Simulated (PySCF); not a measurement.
PySCF 2.14.0, PBE/def2-svp, df: Mo(O)2(NMe2)(Me) (C[N](C)[Mo]([CH3])(=[O])=[O]), 16 atoms. The geometry is a generated start, not checked to be a minimum at this level.

| Property | Value |
|---|---|
| task | energy |
| method | pbe |
| basis | def2-svp |
| two-electron scheme | density fitting |
| mol.max_memory | 3000 MB |
| mf.max_cycle | 100 |
| mf.init_guess | minao (default) |
| mf.DIIS | CDIIS (default) |
| mf.diis_space | 8 (default) |
| mf.conv_tol | 1e-09 (default) |
| mf.grids.level | 3 (default) |
| effective core potentials | those of the basis set, past Kr |
| basis functions | 160 |
| grid points | 195136 |

```xyz
16

Mo     1.2691    -0.6367     0.3231
O      2.2707    -0.8970    -0.9448
O      1.6589    -0.6590     1.9136
N      0.0288     0.7231    -0.0511
C     -0.2472     1.2572    -1.3739
C     -0.6840     1.4932     0.9551
H     -1.3241     1.2113    -1.5872
H      0.0696     2.3083    -1.4428
H      0.2869     0.6672    -2.1285
H     -0.4080     2.5557     0.8971
H     -1.7683     1.4136     0.8017
H     -0.4358     1.1112     1.9496
C      0.0002    -2.3877     0.1894
H      0.2445    -3.0058    -0.6843
H     -1.0665    -2.1210     0.1131
H      0.1052    -3.0337     1.0699
```

Charge 0 and multiplicity 1 are set for this test and not shown to be the ground state.

One run each on 2 threads, 1 BLAS thread. Values of level_shift (Hartree) tried: 0 (default), 0.1, 0.3, 1.

Task: Predict the course of the Fock builds along this series.

Result: Fewest Fock builds, within one of each other: 0 (default) with 16, 0.1 with 16. The count rises to 61 at 1. All converge to one solution.

```json
[
 {"level_shift (Hartree)": "0 (default)", "Fock builds": "16", "end": "same solution"},
 {"level_shift (Hartree)": "0.1", "Fock builds": "16", "end": "same solution"},
 {"level_shift (Hartree)": "0.3", "Fock builds": "21", "end": "same solution"},
 {"level_shift (Hartree)": "1", "Fock builds": "61", "end": "same solution"}
]
```
